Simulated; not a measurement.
Cost and result by functional for the adsorption energy of OH on the 1x1 (0001) surface of hcp Ru, one in a 2x2 cell, started at the site 'hollow Ru-Ru-Ru over Ru at depth 2.1 Å', in the program (plane waves, PAW). Single points on the PBE structure, on one kind of machine; costs are rough ratios of the slab run's core time (references not counted) to the cheapest single point. r2SCAN's cost holds its higher cutoff (500 against 420 eV). Differences are taken against r2SCAN for comparison alone: no measured value is at hand, so the table doesn't rank accuracy.

Slab: 18 atoms, 6.3 Å thick at the start under the adsorbate (thin: gaps and levels are the slab's own); k 6x6x1, smearing 0.1 eV, dipole-corrected; 8 atoms held, the rest relaxed; no symmetry held; no spin, no spin-orbit, no U, no dispersion correction. At the end it is bonded to 3 Ru. In PBE this state lies 0.03 eV over the lowest of the starts that converged ('hollow Ru-Ru-Ru'). These notes are the PBE run's. Adsorption energies are against H2O(g) − ½ H2(g). A negative adsorption energy means that the adsorbate is more stable on the surface than in its reference.

```csv
functional,relative cost,adsorption energy (eV),less r2SCAN (eV)
RPBE,1,0.16,0.51
r2SCAN,2,-0.34,0.00
PBE (the relaxed run's value),–,-0.08,0.27
```

The values span 0.51 eV, while the single points' costs differ by a factor of roughly 2. Differences are of unrounded values.

The program is a code for electronic structure.
